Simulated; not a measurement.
## Worked sum: formation energy of the neutral Fe_i in Si (diamond, Fd-3m)

Consider the formation energy of the neutral Fe_i in Si (diamond, Fd-3m). Reaction: 64 Si (diamond) + Fe (bcc) → cell A.

A: a supercell of 64 sites of Si (diamond, Fd-3m) with Fe off the lattice sites (10 Si at 2.41–2.73 Å); spin state with PBE: net moment 2.0 μB a cell.

Fe (bcc, Im-3m), 1 atom in the cell; spin state with PBE: net moment 2.2 μB a cell.

Method: PAW, neutral cells at 0 K with nuclei at rest, on structures from PBE. The program runs with its default PAW set. Other levels take these structures. The lattices are those relaxed with PBE, so at other levels the solids can be strained. Larger cells are relaxed from a start prepared with the learned potential CHGNet till forces fall under 0.03 eV/Å, which some starts already meet. A dispersion term (D3(BJ), or D4 for r2SCAN) was computed beside these levels and is taken off wherever the name lacks it. Spin states are those reached from the starting moments, not proven ground states. Mesh and cell size may move defect energies by 0.1 eV or more. Cell A has symmetry P-43m within 0.02 Å and got no random move, so less symmetric positions, which may lie lower, weren't tried. The state moves with the level: Fe (bcc) has a net moment of 2.6 μB with r2SCAN and 2.2 μB with PBE.

Total energies of the cells in eV, at zero smearing width. They compare only within one column; the weights balance every element.

```
cell          atoms  weight        r2SCAN
------------  -----  ------  ------------
A: Si:Fe_i       65      +1  -45384.39202
Si (diamond)     64      −1  -40900.05066
Fe (bcc)          1      −1   -4485.88384
```

r2SCAN: (-45384.39202) − (-40900.05066) − (-4485.88384) = 1.542 eV.

What follows from the r2SCAN value: With the reservoirs of the reaction as written, and without entropy terms or charged states, the share of sites that hold the defect in equilibrium is exp(−1.54 eV/k_BT) = 1.7×10^-8 at 1000 K.
